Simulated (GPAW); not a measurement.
**Several settings converged on WC (P3m1, 2 atoms in the cell)**

```
WC
1.0
    1.46227    -2.53274     0.00000
    1.46227     2.53274     0.00000
    0.00000     0.00000     2.85420
W C
1 1
Cartesian
  0.00000   0.00000   0.05000
  1.46227   0.84425   1.42710
```

Base method: LDA (Perdew-Wang 92), real-space grid, GPAW PAW datasets LDA (gpaw-data 1.0.1) (GPAW 25.7.0).

Base settings: mode = fd; h = 0.18 Å; xc = LDA; kpts = 5 5 4; mesh shift (steps) = 0 0 0; occupations.name = methfessel-paxton; occupations.width = 0.1 eV; occupations.order = 0; nbands = -6; convergence.density = 1e-05 e/electron.

**The real-space grid spacing**

The second cell is the first with its lattice scaled by 0.98.

The mesh stays at the base's, so the ladder's end is converged at best in this setting alone.

Only quantities that move along the ladder and can be compared are tabulated.

| h | free energy less the last step's (meV/atom) | energy of the compressed cell less the first (meV/atom) | largest difference of a force vector from the last step's (eV/Å) |
|---|---|---|---|
| 0.255 Å | 505.61 | -93.62 | 0.050 |
| 0.215 Å | -15.72 | -16.19 | 0.017 |
| 0.19 Å | -2.60 | -19.79 | 0.019 |
| 0.164 Å | 0.42 | -21.42 | 0.003 |
| 0.147 Å | 0.25 | -21.45 | 0.012 |
| 0.136 Å | 0.05 | -21.27 | 0.001 |
| 0.116 Å | 0.00 | -21.39 | 0.000 |

Coarsest h that holds the free energy within 1 meV/atom of the last step, with all finer ones: 0.164 Å; the step before is off by 2.6 meV/atom.

Coarsest h that holds the forces within 0.005 eV/Å of the last step, with all finer ones: 0.136 Å; the step before is off by 0.012 eV/Å.

Coarsest h that holds the energy of the compressed cell less the first within 2 meV/atom of the last step, with all finer ones: 0.19 Å; the step before is off by 5.2 meV/atom.

**The grid spacing for other potential files**

In this ladder: setups = {W: 6}.

The second cell is the first with its lattice scaled by 0.98.

The mesh stays at the base's, so the ladder's end is converged at best in this setting alone.

Only quantities that move along the ladder and can be compared are tabulated.

| h | free energy less the last step's (meV/atom) | energy of the compressed cell less the first (meV/atom) | largest difference of a force vector from the last step's (eV/Å) |
|---|---|---|---|
| 0.268 Å | 616.15 | -52.00 | 0.036 |
| 0.215 Å | -0.77 | 36.85 | 0.003 |
| 0.195 Å | 8.09 | 33.95 | 0.001 |
| 0.164 Å | 2.53 | 34.07 | 0.008 |
| 0.147 Å | 1.57 | 34.36 | 0.000 |
| 0.127 Å | 0.00 | 34.74 | 0.000 |

State of the energy of the compressed cell less the first at the end of the ladder: still drifting one way, by 0.67 meV/atom over the last two steps, so the last step is no safe reference.

Coarsest h that holds the forces within 0.02 eV/Å of the last step, with all finer ones: 0.215 Å; the step before is off by 0.036 eV/Å.

State of the free energy at the end of the ladder: still drifting one way, by 2.5 meV/atom over the last two steps, so the last step is no safe reference.

On the base run: the starting cell has typed, rounded lattice constants, without a prior relaxation at this level. Its lattice was rescaled by up to half a per cent. One atom was moved a little off its site on purpose. Spin polarisation is off. Without a gap this mesh is coarse (it stands for a supercell whose shortest vector is 11 Å).

Left out of this page: 1 run of the series unsound by tests on forces, stress, charge or solver warnings; 10 runs of the series outside the window shown, repeating another row's setting, or not comparable.
